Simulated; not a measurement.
A computed series for SrCl2: pressure series

The reference is SrCl$_{2}$ in the fluorite structure (space group Fm-3m, No. 225; a = 7.041 Å).

Cell and atoms are relaxed at each pressure.

Method: Kohn–Sham DFT with the PBE functional, run with PAW and 420 eV plane waves, no SOC.

```json
[
 {"change": "base", "band gap": "5.24 eV", "volume per atom": "29.09 Å³", "electron mass": "0.38 mₑ (at Γ)", "width of the top valence band": "1.01 eV"},
 {"change": "pressure −2 GPa", "band gap": "4.98 eV", "volume per atom": "?", "electron mass": "0.39 mₑ (at Γ)", "width of the top valence band": "0.92 eV"},
 {"change": "pressure −1 GPa", "band gap": "5.12 eV", "volume per atom": "30.03 Å³", "electron mass": "0.39 mₑ (at Γ)", "width of the top valence band": "0.97 eV"},
 {"change": "pressure 0.3 GPa", "band gap": "5.27 eV", "volume per atom": "28.85 Å³", "electron mass": "0.38 mₑ (at Γ)", "width of the top valence band": "1.02 eV"},
 {"change": "pressure 0.7 GPa", "band gap": "5.31 eV", "volume per atom": "28.53 Å³", "electron mass": "0.38 mₑ (at Γ)", "width of the top valence band": "1.03 eV"},
 {"change": "pressure 1.5 GPa", "band gap": "5.39 eV", "volume per atom": "27.93 Å³", "electron mass": "0.38 mₑ (at Γ)", "width of the top valence band": "?"},
 {"change": "pressure 3 GPa", "band gap": "5.48 eV", "volume per atom": "26.99 Å³", "electron mass": "0.97 mₑ along k, 0.63 mₑ across (at X)", "width of the top valence band": "1.11 eV"},
 {"change": "pressure 5 GPa", "band gap": "?", "volume per atom": "25.93 Å³", "electron mass": "0.95 mₑ along k, 0.61 mₑ across (at X)", "width of the top valence band": "1.16 eV"},
 {"change": "pressure 7.5 GPa", "band gap": "5.41 eV", "volume per atom": "24.87 Å³", "electron mass": "0.92 mₑ along k, 0.60 mₑ across (at X)", "width of the top valence band": "1.22 eV"},
 {"change": "pressure 10 GPa", "band gap": "5.37 eV", "volume per atom": "23.99 Å³", "electron mass": "0.90 mₑ along k, 0.59 mₑ across (at X)", "width of the top valence band": "1.27 eV"}
]
```

Q: Some entries are withheld; estimate them.

A: 
- pressure −2 GPa, volume per atom: 31.16 Å³
- pressure 1.5 GPa, width of the top valence band: 1.06 eV
- pressure 5 GPa, band gap: 5.45 eV

Load acts through the strain it causes; cell and atoms are relaxed under it. Masses are band curvatures over ±0.01 Å⁻¹ around the edge. Along k means along the line from Γ to the band edge. No phonon test of stability was made. No other phases were tried under pressure.
